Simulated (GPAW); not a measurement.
# Convergence series on TmZn (Pm-3m, 2 atoms in the cell)

```
TmZn
1.0
    3.46229     0.00000     0.00000
    0.00000     3.46229     0.00000
    0.00000     0.00000     3.46229
Tm Zn
1 1
Direct
  0.00000   0.00000   0.00000
  0.50000   0.50000   0.50000
```
Moments meant for the start (each program seeds them in its own way; μB, in the order of the atoms Tm Zn): 2.0 0.0.

Method of the run: LDA (Perdew-Wang 92), GPAW PAW datasets LDA (gpaw-data 1.0.1) (plane waves; GPAW).

The starting cell comes from a database of computed structures (which also holds hypothetical and non-ambient phases and stackings), without a prior relaxation at this level. Its lattice was rescaled by a random factor within 2.5 % of one. The starting moments vanished in all runs but the one at 480 eV, which stayed magnetic and came out lowest in energy, so the non-magnetic state of the other rows is probably not the ground state. The f electrons are in the valence without U or exact exchange, which can misplace them near the Fermi level. Spin-orbit terms, which matter for f shells, are left out.

Held fixed: spinpol = true; mode = pw; xc = LDA; kpts = 7 7 7; mesh shift (steps) = 0 0 0; occupations.name = fermi-dirac; occupations.width = 0.1 eV; nbands = -8; convergence.density = 1e-05 e/electron; convergence.energy = 1e-05 eV/electron; symmetry.symmorphic = false; symmetry.tolerance = 0.0005; maxiter = 100.

ΔF is the free energy per atom less that of the last row (1600 eV).

The magnetic state is not the same in all runs (site moments differ, or a search went on to a lower state), so steps between rows are not convergence errors alone.

The series runs over ecut = 320 eV; 400 eV; 480 eV; 560 eV; 640 eV; 720 eV; 800 eV; 920 eV; 1040 eV; 1200 eV; 1400 eV; 1600 eV.

Question: From which setting on does the pressure stay within 0.5 GPa of the last one?

Answer: From ecut = 560 eV on; the one before it (480 eV) is off by 0.86 GPa, but it ended in a magnetic state while the others are non-magnetic, so this difference is not due to the cutoff alone. The value it settles on is -0.2 GPa at this level of theory and with the other settings as held.

```csv
ecut,ΔF (meV/atom),pressure (GPa),size of the net moment (μB/atom),plane waves,iterations
320 eV,245.5,-3.36,0.00,549,38
400 eV,106.1,-3.35,0.00,764,46
480 eV,-46.8,-1.03,0.64,1021,54
560 eV,19.6,-0.28,0.00,1273,35
640 eV,15.2,-0.48,0.00,1551,36
720 eV,7.8,-0.45,0.00,1841,34
800 eV,4.3,-0.24,0.00,2164,43
920 eV,3.6,-0.21,0.00,2644,42
1040 eV,1.81,-0.25,0.00,3181,36
1200 eV,0.84,-0.17,0.00,3929,42
1400 eV,0.36,-0.19,0.00,4958,39
1600 eV,0.00,-0.17,0.00,6056,45
```
